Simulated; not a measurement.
Band offsets of BaHfO3 less SrZrO3 at a (001) junction, both in the cubic perovskite type (SrZrO3 held in this type, which need not be the stable form; untilted, as the cell's symmetry holds it, where a distortion can lie lower; ending in P4mm with a mean c/a of 1.06, so no longer cubic) on the lattice of KTaO3, plain interfaces, from a 4/4 superlattice relaxed at PBE. Every level ran on that geometry; hybrids on coarser meshes.

Values marked by level come from PBE (plane waves to 420 eV, PAW); HSE06 (plane waves to 420 eV, PAW). Geometries and values that name no level are of the first. Scalar-relativistic, without spin–orbit coupling; PBE gaps are too small against experiment. Its k-point mesh 6×6×1, Fermi–Dirac width 0.01 eV. HSE06 ran on meshes of its own (5×5×5, 4×4×1); its edges and gaps are taken over the mesh and over extra points off it, mostly where PBE has its edges.

```tsv
level	valence offset (eV)	conduction offset (eV)	alignment
PBE	-0.17	–	–
HSE06 edges, PBE line-up	?	?	–
HSE06	?	?	–
```

Problem. Complete the blanks.

Solution. 
- HSE06 edges, PBE line-up, valence offset (eV): -0.20
- HSE06 edges, PBE line-up, conduction offset (eV): +0.04
- HSE06, valence offset (eV): -0.22
- HSE06, conduction offset (eV): +0.02

Against the last row, PBE's valence offset differs by +0.05 eV (PBE less that row).
